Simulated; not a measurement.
Start of a relaxation of (SrTiO3)4/(KTaO3)3 cubic perovskite (001) superlattice on SrTiO3 (untilted, as the cell's symmetry holds it, where a distortion can lie lower):

```xyz
35
Lattice="3.9365 0.0000 0.0000 0.0000 3.9365 0.0000 0.0000 0.0000 28.0139" Properties=species:S:1:pos:R:3 pbc="T T T"
Sr     0.0000     0.0000     0.0000
O      1.9682     1.9682     0.0000
Ti     1.9682     1.9682     1.9682
O      1.9682     0.0000     1.9682
O      0.0000     1.9682     1.9682
Sr     0.0000     0.0000     3.9365
O      1.9682     1.9682     3.9365
Ti     1.9682     1.9682     5.9047
O      1.9682     0.0000     5.9047
O      0.0000     1.9682     5.9047
Sr     0.0000     0.0000     7.8730
O      1.9682     1.9682     7.8730
Ti     1.9682     1.9682     9.8412
O      1.9682     0.0000     9.8412
O      0.0000     1.9682     9.8412
Sr     0.0000     0.0000    11.8094
O      1.9682     1.9682    11.8094
Ti     1.9682     1.9682    13.7777
O      1.9682     0.0000    13.7777
O      0.0000     1.9682    13.7777
K      0.0000     0.0000    15.7841
O      1.9682     1.9682    15.7841
Ta     1.9682     1.9682    17.8288
O      1.9682     0.0000    17.8288
O      0.0000     1.9682    17.8288
K      0.0000     0.0000    19.8734
O      1.9682     1.9682    19.8734
Ta     1.9682     1.9682    21.9181
O      1.9682     0.0000    21.9181
O      0.0000     1.9682    21.9181
K      0.0000     0.0000    23.9628
O      1.9682     1.9682    23.9628
Ta     1.9682     1.9682    26.0075
O      1.9682     0.0000    26.0075
O      0.0000     1.9682    26.0075
```

These are PBE (plane waves to 420 eV, PAW) values and carry that method's errors. Scalar-relativistic, without spin–orbit coupling; the runs are not spin-polarised. Its k-point mesh 9×9×2, Fermi–Dirac width 0.05 eV.

Held fixed: cell quantities a, b, angles; free forces relaxed under 0.02 eV/Å.

Task: What does it relax into, and how much energy is released?

Result: The energy falls by 1.273 eV, and the end has space group P4mm, which the start had and the run cannot lower.

```xyz
35
Lattice="3.9365 0.0000 0.0000 0.0000 3.9365 0.0000 0.0000 0.0000 28.2089" Properties=species:S:1:pos:R:3 pbc="T T T"
Sr     0.0000     0.0000     0.1377
O      1.9682     1.9682     0.0176
Ti     1.9682     1.9682     2.0353
O      1.9682     0.0000     1.9942
O      0.0000     1.9682     1.9942
Sr     0.0000     0.0000     4.0229
O      1.9682     1.9682     3.9604
Ti     1.9682     1.9682     5.9861
O      1.9682     0.0000     5.9331
O      0.0000     1.9682     5.9331
Sr     0.0000     0.0000     7.9598
O      1.9682     1.9682     7.9039
Ti     1.9682     1.9682     9.9222
O      1.9682     0.0000     9.8702
O      0.0000     1.9682     9.8702
Sr     0.0000     0.0000    11.9280
O      1.9682     1.9682    11.8468
Ti     1.9682     1.9682    13.8188
O      1.9682     0.0000    13.7621
O      0.0000     1.9682    13.7621
K      0.0000     0.0000    15.7501
O      1.9682     1.9682    15.9207
Ta     1.9682     1.9682    17.8101
O      1.9682     0.0000    17.9841
O      0.0000     1.9682    17.9841
K      0.0000     0.0000    19.9442
O      1.9682     1.9682    20.0724
Ta     1.9682     1.9682    21.9610
O      1.9682     0.0000    22.1344
O      0.0000     1.9682    22.1344
K      0.0000     0.0000    24.0759
O      1.9682     1.9682    24.2237
Ta     1.9682     1.9682    26.1337
O      1.9682     0.0000    26.3092
O      0.0000     1.9682    26.3092
```
